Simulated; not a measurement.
## C: element substitutions

Base system: C in the diamond structure (space group Fd-3m, No. 227; a = 3.572 Å).

Each row replaces one element on all its sites; cell and atoms are relaxed.

Computed with an electronic-structure code, PBE, PAW, cutoff 420 eV, scalar-relativistic without spin-orbit coupling, earlier PAW set.

```tsv
change	shortest interatomic distance	density
base	1.547 Å	3.50 g/cm³
C → Mo	2.463 Å	6.93 g/cm³
C → Ru	2.362 Å	8.27 g/cm³
C → B	…	…
```

Task: Complete the table.

Result: 
- C → B, shortest interatomic distance: 1.754 Å
- C → B, density: 2.16 g/cm³

Stability against distortions was not tested. As relaxed here, Mo, Ru and B are hypothetical phases, not in the database extracts checked. All final runs are without spin polarisation.
